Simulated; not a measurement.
A hypothetical phase is included: elements placed on a structure type, which no database files for this compound.

By PBEsol, the system below comes out a metal.

```yaml
crystal:
  lattice:
    - [2.80076, 0.00000, 0.00000]
    - [0.00000, 4.20697, 0.00000]
    - [1.40038, 0.00000, 2.42553]
  atoms:
    - { symbol: N, position: [0.00000, 0.00000, 0.00000] }
    - { symbol: Cr, position: [0.33333, 0.74997, 0.33333] }
    - { symbol: Cr, position: [0.66667, 0.25003, 0.66667] }
```

The cell was relaxed by PBE-D3(BJ); by PBEsol it stands under a pressure of -3.4 GPa.

Signs of the converged moments (0: under 0.4 μB), in the order of the atoms: 0 0 0.

The current flows along the normal of the first two printed cell vectors, the (100) plane of the conventional cell. No spin-orbit coupling; the value is a mean over 0.1 eV about the Fermi level. The run is spin-polarised; it started from parallel moments on Cr, which vanished, so the result is for a non-magnetic state. Other magnetic orders were not compared.

Task: Compute, with PBEsol, the ballistic conductance per area.

Result: 1.6 × 10¹⁵ S/m² for both spins.
